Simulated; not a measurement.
Step 2 of the relaxation of Ta interstitial in Ta2O5 (C2/c), charge +4: positions (Å) and forces (eV/Å). Calculation: PBE, PAW (plane waves to 420 eV). 2×2×2 shifted k-points, spin-polarised from a moment of 1 μB. The relaxation began from the geometry relaxed at the charge before, with small random moves. Other starts of this defect can end lower.

```
113
Lattice="12.9232 0.0000 0.1629 0.0000 9.8517 0.0000 -2.6808 0.0000 10.8606" Properties=species:S:1:pos:R:3:forces:R:3 pbc="T T T"
Ta     1.4333     1.1316     1.5211    0.1286    0.4336    0.0334
Ta     0.7097     3.9803     4.2998   -0.0279    0.0169    0.1246
Ta     4.1375     1.2356     3.7184   -0.0587    0.0639    0.0886
Ta     4.4292     3.7190     1.2340   -0.0688   -0.0611    0.1022
Ta     7.4553     1.1889     4.2616   -0.4250    0.2404    0.0826
Ta     7.9669     3.7151     1.5336   -0.0536   -0.0431    0.0289
Ta    10.7633     1.2495     1.4168    0.0643   -0.0858    0.0257
Ta    10.0756     3.6893     4.1361    0.0168    0.0345    0.0175
O     -0.3316     0.5628     1.3288   -0.2737   -0.0636   -0.0104
O     -1.0501     4.4868     4.0207    0.0617   -0.0182   -0.0125
O      0.0553     2.2430     5.4744   -0.2970    0.3222    0.2303
O      0.8912     2.4392     3.0997    0.2478   -0.2136   -0.1506
O      1.6816     0.0374     3.3278   -0.3232   -0.3958   -0.0292
O      2.5022     4.5961     0.7278   -0.0405    0.0512    0.0722
O      3.4087     2.1026     2.1163   -0.0457    0.0186   -0.1654
O      2.7362     2.8294     4.8739    0.0625    0.7444    0.1994
O      4.9987     0.2125     0.1016   -0.0313    0.0443   -0.0057
O      4.3150     4.6940     2.8407   -0.0042   -0.0427   -0.0007
O      5.6974     2.1005     4.1804    0.3534    0.0379    0.1512
O      6.1574     2.9973     1.4273    0.0484   -0.0304    0.0311
O      7.2891     0.2559     2.6953    0.0511   -0.0745   -0.0816
O      6.5835     4.6990     5.4465    0.0275    0.0147   -0.0579
O      8.9499     2.1286     0.8246    0.0078    0.0094   -0.0083
O      8.3397     2.8158     3.5147   -0.0713   -0.0432   -0.0315
O      9.1538     0.3332     4.8692    0.2064   -0.0878    0.0533
O      9.7722     4.5926     2.1238    0.0746    0.0009    0.0336
O     10.8300     2.2186     2.9778    0.0014    0.0407    0.0180
O     11.4540     2.7377     0.2681    0.0096    0.0419   -0.0255
Ta    -0.0849     1.2632     7.2355   -0.1674    0.1470   -0.1164
Ta    -0.6085     3.7711     9.7765    0.0110   -0.1734   -0.0952
Ta     2.3780     1.2693     9.4360    0.0360    0.0708    0.1130
Ta     3.0706     3.7368     6.7755   -0.1496   -0.4824   -0.5688
Ta     5.9390     1.2475     9.7011   -0.0172    0.0285   -0.0130
Ta     6.6088     3.7014     6.9849   -0.1203   -0.0971   -0.0256
Ta     9.3978     1.2656     6.8869   -0.0184   -0.1367   -0.1309
Ta     8.7536     3.7091     9.5683    0.0125    0.0173    0.0317
O     -1.7287     0.4847     6.8354   -0.0515    0.0283    0.0135
O     -2.3536     4.4317     9.5636   -0.0540   -0.0027   -0.0010
O     -1.2217     2.2776    10.9244   -0.0260    0.0345   -0.0928
O     -0.6820     2.7694     8.1443   -0.0147    0.0314    0.0933
O      0.4170     0.3460     8.8974    0.0221   -0.0272   -0.0237
O      1.0982     4.5654     6.1410   -0.1735    0.2279    0.2513
O      1.9281     2.1554     7.4523    0.0916   -0.1695    0.0233
O      1.3228     2.7960    10.2333   -0.0614    0.0071   -0.0281
O      3.4362     0.3846     5.3490   -0.1557   -0.0508    0.3457
O      2.9895     4.7052     8.3358   -0.0357    0.2501    0.3351
O      4.1278     1.9492     9.6030    0.0108   -0.0034   -0.0208
O      4.8040     2.9965     6.9068    0.2134    0.0236    0.0867
O      5.9008     0.2700     8.1402    0.0099    0.0376   -0.0006
O      5.2406     4.6907    10.8396    0.0042   -0.0049    0.0069
O      7.6540     2.1325     6.2721   -0.1030    0.0919   -0.0139
O      6.9436     2.8147     8.9760   -0.0169   -0.0185   -0.0081
O      7.7590     0.3566    10.2929    0.0301   -0.0331   -0.0005
O      8.4281     4.5925     7.5933    0.0304    0.0176    0.0273
O      9.4766     2.2217     8.4464    0.0115    0.0152    0.0201
O     10.1493     2.7250     5.6976    0.0208    0.0109   -0.0237
Ta     1.4258     6.1196     1.4392    0.0486    0.0687   -0.1228
Ta     0.6628     8.2416     4.2000    0.0714    0.0962   -0.0981
Ta     3.7362     6.1729     3.9708   -0.0072    0.0250    0.2057
Ta     4.4122     8.4991     1.1860    0.0182    0.2162    0.3555
Ta     7.2937     6.1635     4.2611   -0.1991    0.0865    0.0260
Ta     7.9835     8.6061     1.5378   -0.0856    0.0090    0.0512
Ta    10.7964     6.1219     1.3868   -0.0353    0.0719    0.0359
Ta    10.1509     8.5767     4.1036    0.0117    0.2230    0.0540
O     -0.3323     5.3938     1.3155    0.0309   -0.0231   -0.0073
O     -0.9750     9.2570     4.1049   -0.0671   -0.0566    0.0312
O      0.0315     6.8934     5.3455    0.0097    0.0331   -0.0084
O      0.6521     7.5638     2.5040    0.0186   -0.1106   -0.0057
O      1.7560     5.2902     3.3792   -0.0196   -0.0874    0.0005
O      2.4343     9.5097     0.7074    0.0757   -0.0218   -0.0788
O      3.3024     7.0750     2.0555   -0.0800   -0.0732    0.0343
O      2.5819     7.7125     4.7758    0.0830   -0.2751   -0.0225
O      5.0355     5.2150     0.1568    0.0035    0.1166   -0.1011
O      4.5334     9.5150     2.8335   -0.0165   -0.3002   -0.3604
O      5.4643     6.8719     4.1615    0.1407   -0.0293   -0.0150
O      6.1664     7.8772     1.3970    0.0708   -0.0540   -0.0448
O      7.2559     5.1737     2.7136   -0.0129   -0.0041   -0.0211
O      6.5653     9.6415     5.4076    0.0714   -0.0405    0.0544
O      8.9642     7.0524     0.8096   -0.0005   -0.0461   -0.0363
O      8.2880     7.7252     3.5322   -0.0665   -0.0256   -0.0625
O      9.0841     5.2618     4.8639    0.0786   -0.0375    0.0391
O      9.7958     9.5066     2.1534    0.0366    0.0243   -0.0120
O     10.8086     7.1068     2.9592    0.0362   -0.0743   -0.0691
O     11.4605     7.6458     0.2484    0.0104   -0.0430    0.0141
Ta    -0.0121     6.1029     7.0951    0.2445   -0.2661   -0.1562
Ta    -0.6437     8.6261     9.6801   -0.0025   -0.0172    0.1188
Ta     2.3958     6.2217     9.4340    0.0519   -0.1783   -0.0674
Ta     2.9690     8.5741     6.7065   -0.0323    0.0839   -0.4185
Ta     5.9465     6.1764     9.6922   -0.0930    0.0600   -0.0767
Ta     6.5964     8.6583     6.9718   -0.1894    0.0049   -0.1606
Ta     9.3837     6.1751     6.8507   -0.0107   -0.0337   -0.0525
Ta     8.7302     8.6334     9.5622   -0.0787    0.0707    0.0602
O     -1.7317     5.4205     6.8697   -0.0261   -0.0079   -0.0009
O     -2.3735     9.3419     9.5139    0.0479   -0.0222   -0.0193
O     -1.2284     7.0874    10.7080   -0.0152    0.0150   -0.0037
O     -0.5600     7.6824     8.0434   -0.0040    0.0708    0.0516
O      0.4521     5.2463     8.8785   -0.0409    0.0762    0.0208
O      1.0555     9.5645     6.0482   -0.1157   -0.0068    0.1096
O      2.0055     7.0846     7.5069   -0.1711   -0.0373    0.0486
O      1.3037     7.7278    10.2084   -0.0223   -0.0760   -0.1312
O      3.6214     5.1839     5.5640    0.0818    0.2303   -0.1309
O      2.9463     9.6585     8.2095   -0.0710    0.1200    0.0038
O      4.1391     6.9069     9.5658    0.0925   -0.0016    0.0442
O      4.7483     8.0206     6.8004    0.2787   -0.0620    0.0071
O      5.9188     5.1961     8.1374    0.0198    0.0020    0.0236
O      5.2597     9.6026    10.8551    0.0049   -0.0005    0.0121
O      7.5880     7.0763     6.2543   -0.0062   -0.0040   -0.0073
O      6.9155     7.7548     8.9483    0.0665    0.0016    0.0078
O      7.7613     5.2832    10.2884    0.0114    0.0245    0.0155
O      8.4111     9.5390     7.5705    0.0033   -0.0095    0.0397
O      9.4335     7.1644     8.3953    0.0188   -0.0182    0.0094
O     10.1232     7.6092     5.6703    0.0148   -0.0517    0.0805
Ta     1.6081     1.2489     4.8410    0.7395   -0.4297   -0.1626
```

The cell's energy here lies 0.22 eV above the relaxed end, reached after 10 steps.
